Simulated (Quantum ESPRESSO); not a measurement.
Short convergence ladders for CdI₂ (P3m1, 3 atoms in the cell)

```yaml
crystal:
  lattice:
    - [4.26120, 0.00000, 0.00000]
    - [-2.13060, 3.69031, 0.00000]
    - [0.00000, 0.00000, 6.89430]
  atoms:
    - { symbol: Cd, position: [0.00000, 0.00000, 0.00725] }
    - { symbol: I, position: [0.33333, 0.66667, 0.24900] }
    - { symbol: I, position: [0.66667, 0.33333, 0.75100] }
```

Base method: PBE, GBRV 1.5 ultrasoft (PBE) pseudopotentials (plane waves; Quantum ESPRESSO).

Base settings: ecutwfc = 40 Ry; ecutrho = 200 Ry; occupations = smearing; smearing = fd; degauss = 0.000734986 Ry; potentials = {Cd: cd_pbe_v1.uspp.F.UPF, I: i_pbe_v1.uspp.F.UPF}; K_POINTS = automatic 3 3 2 0 0 0; conv_thr = 1e-10 Ry.

The count of work is k-points × plane waves × bands × iterations; it is no time. 

**The plane-wave cutoff**

Moved along: ecutrho.

The second cell is the first with its lattice scaled by 0.98.

The mesh stays at the base's, so the ladder's end is converged at best in this setting alone.

Only quantities that move along the ladder and can be compared are tabulated; the gap is left out on so coarse a mesh.

| ecutwfc | free energy less the last step's (meV/atom) | energy of the compressed cell less the first (meV/atom) | pressure (GPa) | largest difference of a force vector from the last step's (eV/Å) | count of work / last |
|---|---|---|---|---|---|
| 14 Ry | 10646.79 | 75.75 | -183.59 | 0.295 | 0.062 |
| 16 Ry | 4402.07 | 157.38 | -88.02 | 0.099 | 0.077 |
| 18 Ry | 1843.31 | 50.85 | -42.21 | 0.054 | 0.092 |
| 22 Ry | 276.32 | 46.42 | -6.74 | 0.003 | 0.12 |
| 28 Ry | 55.77 | 44.48 | 2.10 | 0.007 | 0.18 |
| 36 Ry | 45.06 | 43.86 | 1.79 | 0.001 | 0.23 |
| 40 Ry | 38.08 | 44.13 | 1.98 | 0.002 | 0.27 |
| 48 Ry | 36.04 | 44.08 | 1.97 | 0.002 | 0.39 |
| 96 Ry | 0.00 | 44.18 | 1.98 | 0.000 | 1.0 |

Coarsest ecutwfc that holds the free energy within 5 meV/atom: not settled: the last two steps still differ by 36 meV/atom, over half the tolerance, so the ladder does not show it.

Coarsest ecutwfc that holds the pressure within 1 GPa of the last step, with all finer ones: 28 Ry, at 0.18 of the last step's count of work; the step before is off by 8.7 GPa.

Coarsest ecutwfc that holds the energy of the compressed cell less the first within 2 meV/atom of the last step, with all finer ones: 28 Ry, at 0.18 of the last step's count of work; the step before is off by 2.2 meV/atom.

At the lowest cutoff the pressure lies 186 GPa under the last step's, the usual sign of Pulay stress in an incomplete plane-wave basis.

**The cutoff for other potential files**

Level: DFT, PBE, plane waves, PseudoDojo stringent norm-conserving (PBE) pseudopotentials.

In this ladder: ecutrho = default; pseudopotentials = {Cd: Cd.upf, I: I.upf}.

The second cell is the first with its lattice scaled by 0.98.

The mesh stays at the base's, so the ladder's end is converged at best in this setting alone.

Only quantities that move along the ladder and can be compared are tabulated; the gap is left out on so coarse a mesh.

| ecutwfc | free energy less the last step's (meV/atom) | energy of the compressed cell less the first (meV/atom) | pressure (GPa) | largest difference of a force vector from the last step's (eV/Å) | count of work / last |
|---|---|---|---|---|---|
| 54 Ry | 22573.48 | 9.53 | -364.92 | 0.061 | 0.12 |
| 66 Ry | 6127.35 | 40.26 | -137.63 | 0.019 | 0.16 |
| 84 Ry | 572.65 | 37.01 | -19.28 | 0.001 | 0.21 |
| 102 Ry | 25.28 | 42.47 | 0.44 | 0.000 | 0.28 |
| 120 Ry | 1.48 | 42.33 | 1.93 | 0.000 | 0.35 |
| 180 Ry | 0.37 | 42.32 | 1.95 | 0.000 | 0.65 |
| 240 Ry | 0.00 | 42.32 | 1.95 | 0.000 | 1.0 |

Coarsest ecutwfc that holds the pressure within 0.2 GPa of the last step, with all finer ones: 120 Ry, at 0.35 of the last step's count of work; the step before is off by 1.5 GPa.

Coarsest ecutwfc that holds the energy of the compressed cell less the first within 1 meV/atom of the last step, with all finer ones: 102 Ry, at 0.28 of the last step's count of work; the step before is off by 5.3 meV/atom.

Coarsest ecutwfc that holds the forces within 0.005 eV/Å of the last step, with all finer ones: 84 Ry, at 0.21 of the last step's count of work; the step before is off by 0.019 eV/Å.

The energy difference between the two cells stays within 1 meV/atom of the last step's from 102 Ry on, the total only from 180 Ry on: much of the error is common to both cells and cancels.

At the lowest cutoff the pressure lies 367 GPa under the last step's, the usual sign of Pulay stress in an incomplete plane-wave basis.

**The relaxed cell against the cutoff**

On CdI2 (P-3m1, 3 atoms in the cell): atoms on their sites.

In this ladder: calculation = vc-relax; tprnfor = default; tstress = default. Moved along: ecutrho.

The mesh stays at the base's, so the ladder's end is converged at best in this setting alone.

Only quantities that move along the ladder and can be compared are tabulated; the gap is left out on so coarse a mesh.

| ecutwfc | relaxed volume (Å³/atom) | relaxation steps |
|---|---|---|
| 20 Ry | 30.181 | 9 |
| 24 Ry | 35.069 | 9 |
| 28 Ry | 39.260 | 17 |
| 34 Ry | 43.334 | 22 |
| 40 Ry | 40.212 | 17 |
| 60 Ry | 39.542 | 17 |
| 80 Ry | 42.264 | 20 |

Coarsest ecutwfc that holds the relaxed volume within 0.211 Å³/atom: not settled: the last two steps still differ by 2.7 Å³/atom, over half the tolerance, so the ladder does not show it. From 34 Ry on the volumes scatter without a trend, though the fixed cell's pressure hardly moves from 40 Ry on. PBE lacks dispersion and barely binds the layers, so relaxations can stop at different layer spacings: this scatter is no measure of the cutoff's error.

At the lowest cutoff the cell relaxes to a volume 29 % smaller than at the highest.

On the base run: the starting cell has typed, rounded lattice constants, without a prior relaxation at this level. Its lattice was rescaled by up to half a per cent. One atom was moved a little off its site on purpose.
